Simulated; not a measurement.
The reference is MgS in the rock salt structure (space group Fm-3m, No. 225).

```xyz
2
Lattice="0.0000 2.6148 2.6148 2.6148 0.0000 2.6148 2.6148 2.6148 0.0000" Properties=species:S:1:pos:R:3 pbc="T T T"
S      0.0000     0.0000     0.0000
Mg     2.6148     2.6148     2.6148
```

Cartesian axes are those of the cell as printed.

Level of theory: PBE (PAW, no spin-orbit coupling).

Before the change:

| Property | Result |
|---|---|
| Valley order | X along ⟨100⟩ 2.76 eV; Γ 3.60 eV |
| Valence-band top at Γ | 0.00, 0.00, 0.00 eV |

Perturbation: strain tensor (xx, yy, zz, yz, xz, xy) = (+2.71, −0.68, +0.46, +0.07, −2.03, −1.16) %; the atoms relax in the strained cell.

**Question.** How does this affect the valley order, stress and valence-band top at Γ?

**Answer.** The valley order (the lowest conduction-band minima on the path, energy above the VBM, named in the base's zone) becomes X along [010] 2.37 eV; X along [001] 2.45 eV; X along [100] 2.58 eV; Γ 3.16 eV (base: X along ⟨100⟩ 2.76 eV; Γ 3.60 eV); the stress (xx, yy, zz, yz, xz, xy; compression positive) amounts to (-3.00, -0.36, -1.32, -0.15, 2.02, 1.19) GPa; the valence-band top at Γ (three highest levels, from the VBM) goes from 0.00, 0.00, 0.00 eV to 0.00, -0.27, -0.41 eV.

The levels and masses belong to the bands next to the band gap. No phonon test of stability was made.
